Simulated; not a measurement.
# Response to strain in KI

Take KI in the rock salt structure (space group Fm-3m, No. 225; a = 7.006 Å) as the base. Axes: x, y, z lie along the cube axes.

Strains are applied to the cell and any free atomic positions relax; under biaxial strain the out-of-plane vector relaxes too.

Method: PBEsol, no spin-orbit coupling.

Notes on the quantities. energy relative to the base: free energy F.

```csv
"biaxial strain, plane normal [001], relaxed out of plane (%)",energy relative to the base (meV/atom)
0,0.0
0.5,0.2
1,0.8
1.5,1.8
2,3.1
2.5,?
3,6.7
```

Task: Fit ΔE = Aε² + Bε³ (ε in %) to the rows shown and predict the withheld row.

Result: Least squares on the printed values gives A = 0.842 and B = -0.032 meV/atom (largest residual 0.0 meV/atom); this predicts 4.8 meV/atom, and the run gives 4.8 meV/atom, in agreement.

Stability against distortions was not tested.
